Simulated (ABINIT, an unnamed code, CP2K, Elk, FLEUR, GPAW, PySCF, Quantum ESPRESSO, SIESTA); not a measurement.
# One structure in several programs: K2S (Fm-3m, 3 atoms in the cell)

Self-consistent single point.

```yaml
crystal:
  lattice:
    - [0.00000, 3.67654, 3.67654]
    - [3.67654, 0.00000, 3.67654]
    - [3.67654, 3.67654, 0.00000]
  atoms:
    - { symbol: K, position: [0.75000, 0.75000, 0.75000] }
    - { symbol: K, position: [0.25000, 0.25000, 0.25000] }
    - { symbol: S, position: [0.00000, 0.00000, 0.00000] }
```

All programs got the same cell, k-point mesh and kind of occupations (in the unnamed code's words: kpoints.mp_grid.grid = 4 4 4; scf.occupations.method = fermi_dirac; scf.occupations.width = 0.01 eV); potentials, basis and cutoffs are each program's usual ones.

| code | model | pressure (GPa) | gap on the mesh (eV) | k-points | cutoff |
|---|---|---|---|---|---|
| GPAW | PBE, GPAW PAW datasets PBE (gpaw-data 1.0.1) | 0.83 | 2.437 | 8 | 550 eV |
| FLEUR | PBE, all-electron FLAPW (FLEUR), scalar-relativistic valence | – | 2.456 | 8 | Kmax 3.8 1/bohr |
| CP2K | PBE, GPW, DZVP-MOLOPT-SR-GTH basis, GTH-PBE potentials (GTH_POTENTIALS) | 0.98 | 2.521 | 36 | grid 500 Ry |
| unnamed code | PBE, default PAW files | 0.89 | 2.435 | 8 | default |
| ABINIT | PBE, PAW (JTH v2.0 PBE PAW) | 0.94 | 2.433 | 8 | 571 eV |
| PySCF | PBE, Gaussian basis gth-dzvp-molopt-sr, GTH pseudopotentials gth-pbe, FFT density fitting with multigrid | – | 2.521 | 64 | grid 60 Ha |
| Quantum ESPRESSO | PBE, GBRV 1.5 ultrasoft (PBE) pseudopotentials | 0.09 | 2.433 | 8 | 40 Ry |
| Elk | PBE, all-electron FP-LAPW, Elk's shipped species files, APW+lo basis with extra local orbitals | – | 2.428 | 8 | rgkmax 8 |
| SIESTA | GGA PBE, numerical atomic orbitals TZP, PseudoDojo PBE standard norm-conserving potentials (rewritten from UPF to PSML) | 0.89 | 2.167 | 44 | grid 300 Ry |

A dash marks a value that a program does not give, or that is left out as unsure.

Gaps are read on the mesh.

The spread over the programs that give each value: pressure within 0.89 GPa; gap on the mesh within 0.354 eV.

The starting cell comes from a database of computed structures (which also holds hypothetical and non-ambient phases and stackings), without a prior relaxation at this level. Its lattice was rescaled by a random factor within 2.5 % of one.

Problem. Why do the programs differ, and what cannot be compared?

Solution. Differences of this kind can come from the potentials, where these differ, and from what each basis and cutoff leave unconverged. The zero of total energies and Fermi levels follows the potentials and each program's conventions, so they are not compared here. CP2K, PySCF and SIESTA use small atom-centred bases, whose incompleteness enters pressures, forces and empty levels differently from a plane-wave cutoff. FLEUR and Elk treat all electrons, but the usual bases taken here (sphere radii, linearisation, local orbitals, empty states) were not tested for convergence, so the values are no reference for the others. The unnamed code's pressure is given at a fixed set of plane waves, as the other plane-wave codes print theirs. Quantum ESPRESSO's pressure (0.09 GPa) lies far below the others (0.83 to 0.98 GPa) and makes nearly all of the spread. Its stress is probably not converged at the 40 Ry cutoff, so this gap should not be read as a physical difference. The programs reduce the same mesh by symmetry to different extents, which changes the work and not the result. In the gap, SIESTA (by 0.267) lies more than 0.12 eV from the median of the plane-wave programs.

The unnamed code is an electronic-structure program.

Keys are those of the unnamed code.
